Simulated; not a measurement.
Surface energy of faces of fcc Pb in PBE and in RPBE, in the program (plane waves, PAW). Symmetric slabs relaxed with PBE from ideal cuts in 1x1 cells (the lowest computed cut and spin start of each face; real faces may reconstruct in larger cells); RPBE values are single points on them, with the bulk at the same level. No spin-orbit coupling, no U.

```
face   PBE (J/m²)  RPBE (J/m²)
-----  ----------  -----------
(100)        0.34         0.24
(110)        0.34         0.25
(111)        0.29         0.21
(210)        0.36         0.26
(211)        0.32            ?
(221)        0.30         0.20
(310)        0.34         0.23
(311)        0.34         0.25
(320)        0.34         0.24
```

Task: Fit a straight line y = a·x + b by least squares to the 8 complete rows (x: PBE (J/m²); y: RPBE (J/m²)).

Result: the means are x̄ = 0.3313 and ȳ = 0.2350; Σ(x − x̄)² = 0.0038875 and Σ(x − x̄)(y − ȳ) = 0.0031500, so a = 0.810 and b = ȳ − a·x̄ = -0.033. The largest residual is 0.012.

Task: What does the line predict for the withheld row, (211), and what did the calculation give?

Result: the line gives 0.23; the calculation gave 0.22, a miss of -0.01, of the size of the fitted rows' scatter and rounding.

The program is a first-principles code.
